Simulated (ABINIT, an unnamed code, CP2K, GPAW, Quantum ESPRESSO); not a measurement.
## One structure in several programs: Ba2HfS4 (I4/mmm, 7 atoms in the cell)

Self-consistent single point.

```
CELL_PARAMETERS angstrom
     -2.44317     2.44317     7.82901
      2.44317    -2.44317     7.82901
      2.44317     2.44317    -7.82901
ATOMIC_POSITIONS crystal
  Ba 0.35780 0.35780 0.00000
  Ba 0.64220 0.64220 0.00000
  Hf 0.00000 0.00000 0.00000
  S  0.50000 0.00000 0.50000
  S  0.00000 0.50000 0.50000
  S  0.83864 0.83864 0.00000
  S  0.16136 0.16136 0.00000
```

All programs got the same cell, k-point mesh and kind of occupations (some realise fixed ones as a very narrow smearing) (in the unnamed code's words: kpoints.mp_grid.grid = 5 5 5; scf.occupations.method = fixed); potentials, basis and cutoffs are each program's usual ones.

```
code                                                                                       model  pressure (GPa)  largest force (eV/Å)  gap on the mesh (eV)  k-points       cutoff
----------------  ------------------------------------------------------------------------------  --------------  --------------------  --------------------  --------  -----------
unnamed                                                          PBEsol, PAW files made with PBE            0.08                 0.273                 0.806        18       420 eV
CP2K                  PBEsol, GPW, DZVP-MOLOPT-SR-GTH basis, GTH-PBE potentials (GTH_POTENTIALS)            0.63                 0.078                 0.910        63  grid 500 Ry
ABINIT            PBEsol, norm-conserving pseudopotentials (PseudoDojo nc-sr-04 PBEsol standard)            0.01                 0.258                 0.821        18        29 Ha
GPAW                                       PBEsol, GPAW PAW datasets PBEsol (made by gpaw-setup)            0.55                 0.265                 0.788        18       550 eV
Quantum ESPRESSO           PBEsol, PseudoDojo standard norm-conserving (PBESOL) pseudopotentials            0.01                 0.258                 0.821        18        60 Ry
```

Size of the force on each atom (eV/Å): Sizes of forces hide their directions.

| code | Ba1 | Ba2 | Hf3 | S4 | S5 | S6 | S7 |
|---|---|---|---|---|---|---|---|
| unnamed code | 0.053 | 0.053 | 0.000 | 0.000 | 0.000 | 0.273 | 0.273 |
| CP2K | 0.002 | 0.002 | 0.000 | 0.000 | 0.000 | 0.078 | 0.078 |
| ABINIT | 0.052 | 0.052 | 0.000 | 0.000 | 0.000 | 0.258 | 0.258 |
| GPAW | 0.043 | 0.043 | 0.000 | 0.000 | 0.000 | 0.265 | 0.265 |
| Quantum ESPRESSO | 0.052 | 0.052 | 0.000 | 0.000 | 0.000 | 0.258 | 0.258 |

Gaps are read on the mesh. Another mesh or the band path gives a smaller gap, so these values are not converged in the mesh.

The spread over the programs that give each value: pressure within 0.62 GPa; largest force within 0.195 eV/Å; gap on the mesh within 0.122 eV.

The starting cell comes from a database of computed structures (which also holds hypothetical and non-ambient phases and stackings), without a prior relaxation at this level. Its lattice was rescaled by a random factor within 2.5 % of one. On the unnamed code's run: Spin-orbit coupling is off. Another mesh or the band path of this cell gives a smaller gap, so this value is not converged in the mesh.

Task: Why do the programs differ, and what cannot be compared?

Result: Differences of this kind can come from the potentials, where these differ, and from what each basis and cutoff leave unconverged. The valence holds different numbers of electrons (unnamed code 70, CP2K 56, ABINIT 56, GPAW 56, Quantum ESPRESSO 56). The zero of total energies and Fermi levels follows the potentials and each program's conventions, so they are not compared here. CP2K uses small atom-centred bases, whose incompleteness enters pressures, forces and empty levels differently from a plane-wave cutoff. The unnamed code's pressure is given at a fixed set of plane waves, as the other plane-wave codes print theirs. The programs reduce the same mesh by symmetry to different extents, which changes the work and not the result. In the force vectors, CP2K (by 0.183) lies more than 0.08 eV/Å from the median of the plane-wave programs.

Keys are those of the unnamed code.
